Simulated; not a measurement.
Data:

```
BP
1.0
    3.20471     0.00000     0.00000
    0.00000     3.20471     0.00000
    1.60235     1.60235     2.26607
B P
1 1
Direct
  0.00000   0.00000   0.00000
  0.75000   0.25000   0.50000
```

Space group of this cell: F-43m, zinc blende. The cell is taken as given.

The current runs along the normal of the first two printed vectors, the (001) plane. All runs by the program, plane waves and PAW, without spin-orbit coupling; the base is r2SCAN.

| run | mean pressure (GPa) | gap (eV) | mid-gap κ (1/Å) |
|---|---|---|---|
| base | 0.5 | 1.41 | 0.182 |
| all lengths scaled by 0.98 | 12.1 | 1.32 | 0.178 |
| all lengths scaled by 1.02 | -8.6 | [?] | [?] |
| lda in place of r2scan | -4.6 | [?] | [?] |
| lengths across the current scaled by 0.98, ions clamped | 7.9 | 1.19 | 0.169 |
| lengths across the current scaled by 1.02, ions clamped | -5.8 | [?] | [?] |
| lengths along the current scaled by 0.97, ions clamped | 6.0 | 0.88 | 0.192 |
| lengths along the current scaled by 1.03, ions clamped | -4.3 | 1.22 | 0.170 |
| pbesol in place of r2scan | -1.3 | 1.13 | 0.168 |

Fill in the missing entries.


- all lengths scaled by 1.02, gap (eV): 1.50
- all lengths scaled by 1.02, mid-gap κ (1/Å): 0.190
- lda in place of r2scan, gap (eV): 1.18
- lda in place of r2scan, mid-gap κ (1/Å): 0.177
- lengths across the current scaled by 1.02, ions clamped, gap (eV): 1.16
- lengths across the current scaled by 1.02, ions clamped, mid-gap κ (1/Å): 0.196
